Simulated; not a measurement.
By hand: formation energy of the neutral V_Ba in BaSnO3 (cubic perovskite, Pm-3m)

Subject: the formation energy of the neutral V_Ba in BaSnO3 (cubic perovskite, Pm-3m). Reaction: 8 BaSnO3 (cubic perovskite) → cell A + Ba (bcc).

A: a supercell of 40 sites of BaSnO3 (cubic perovskite, Pm-3m) with one empty Ba site amid 12 O; partly filled levels (a metallic host or states in the gap) with PBE; spin state with PBE: run without spin.

Method: PAW, neutral cells at 0 K with nuclei at rest, on structures from PBE. The program runs with its default PAW set. Other levels take these structures. The lattices are those relaxed with PBE, so at other levels the solids can be strained. Larger cells are relaxed from a start prepared with the learned potential CHGNet, on a coarser mesh till forces fall under 0.03 eV/Å, which some starts already meet. A dispersion term (D3(BJ), or D4 for r2SCAN) was computed beside these levels and is taken off wherever the name lacks it. Spin-orbit coupling is left out. Mesh and cell size may move defect energies by 0.1 eV or more. The value holds for the reservoirs listed; other chemical potentials shift it.

Total energies of the cells in eV, at zero smearing width. They compare only within one column; the weights balance every element.

```json
[
 {"cell": "A: BaSnO3:V_Ba", "atoms": "39", "weight": "+1", "r2SCAN": "-103732.08537"},
 {"cell": "Ba (bcc)", "atoms": "1", "weight": "+1", "r2SCAN": "-5964.45722"},
 {"cell": "BaSnO3 (cubic perovskite)", "atoms": "40", "weight": "−1", "r2SCAN": "-109706.62409"}
]
```

r2SCAN: (-103732.08537) + (-5964.45722) − (-109706.62409) = 10.082 eV.
